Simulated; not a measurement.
# (ZnS)9/(CdS)11 wurtzite (0001) superlattice on ZnS (ZnS held in this type, which need not be the stable form)

A (0001) superlattice of 9 layers of ZnS and 11 of CdS (both in the wurtzite type), in-plane lattice that of ZnS; the cell holds Zn9S20Cd11 (ZnS held in this type, which need not be the stable form).

Level of theory: PBE (plane waves to 420 eV, PAW). Spin–orbit coupling is left out; PBE gaps are too small against experiment. Its k-point mesh 9×9×1, Fermi–Dirac width 0.01 eV.

The period comes out as 68.66 Å. The in-plane lattice vector is 3.845 Å. The strain of bulk CdS held on this lattice, in plane and along the normal is -8.37 %, then +7.21 % and the PBE gap of the superlattice over the mesh and listed points off it is under 0.05 eV. The slope of the mean potential energy in ZnS is +4.9 MV/cm × e and the slope of the mean potential energy in CdS is -3.4 MV/cm × e.

```xyz
40
Lattice="3.8449 0.0000 0.0000 -1.9225 3.3298 0.0000 0.0000 0.0000 68.6579" Properties=species:S:1:pos:R:3 pbc="T T T"
Zn     0.0000     2.2199     0.0498
S      0.0000     2.2199     2.3934
Zn     1.9225     1.1099     3.2037
S      1.9225     1.1099     5.5474
Zn     0.0000     2.2199     6.3582
S      0.0000     2.2199     8.7017
Zn     1.9225     1.1099     9.5125
S      1.9225     1.1099    11.8559
Zn     0.0000     2.2199    12.6667
S      0.0000     2.2199    15.0101
Zn     1.9225     1.1099    15.8210
S      1.9225     1.1099    18.1644
Zn     0.0000     2.2199    18.9752
S      0.0000     2.2199    21.3186
Zn     1.9225     1.1099    22.1298
S      1.9225     1.1099    24.4732
Zn     0.0000     2.2199    25.2781
S      0.0000     2.2199    27.6101
Cd     1.9225     1.1099    28.7481
S      1.9225     1.1099    31.2644
Cd     0.0000     2.2199    32.4094
S      0.0000     2.2199    34.9259
Cd     1.9225     1.1099    36.0709
S      1.9225     1.1099    38.5874
Cd     0.0000     2.2199    39.7324
S      0.0000     2.2199    42.2488
Cd     1.9225     1.1099    43.3937
S      1.9225     1.1099    45.9102
Cd     0.0000     2.2199    47.0550
S      0.0000     2.2199    49.5715
Cd     1.9225     1.1099    50.7163
S      1.9225     1.1099    53.2328
Cd     0.0000     2.2199    54.3775
S      0.0000     2.2199    56.8943
Cd     1.9225     1.1099    58.0387
S      1.9225     1.1099    60.5559
Cd     0.0000     2.2199    61.6999
S      0.0000     2.2199    64.2176
Cd     1.9225     1.1099    65.3633
S      1.9225     1.1099    67.8948
```
